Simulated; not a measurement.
## A computed series for MoSe2: response to strain

The parent structure is MoSe2 in the 2H-MoS2 type structure (space group P6_3/mmc, No. 194; layered, stacked along the Cartesian z axis).

```
MoSe2
1.0
    3.22780     0.00000     0.00000
   -1.61390     2.79535     0.00000
    0.00000     0.00000    12.34694
Mo Se
2 4
Cartesian
  0.00000   1.86357   3.08674
  1.61390   0.93178   9.26021
  0.00000   1.86357   7.58972
  1.61390   0.93178   1.41625
  1.61390   0.93178   4.75722
  0.00000   1.86357  10.93069
```

Cartesian axes are those of the cell as printed.

Strains are applied to the cell and any free atomic positions relax.

Level of theory: PBEsol-D3(BJ), PAW, 420 eV (without spin-orbit coupling).

Notes on the quantities. pressure: mean of the normal stresses, compression positive.

```tsv
case	smallest direct gap	pressure	band gap	volume per atom
base	1.54 eV	0.00 GPa	0.54 eV	18.57 Å³
isotropic strain +1.34 %	1.44 eV	-2.79 GPa	0.62 eV	19.32 Å³
isotropic strain +3.28 %	1.29 eV	-5.86 GPa	0.72 eV	20.46 Å³
uniaxial strain ε_zz = +4.87 %	1.61 eV	-1.50 GPa	0.83 eV	19.47 Å³
```

No phonon test of stability was made.
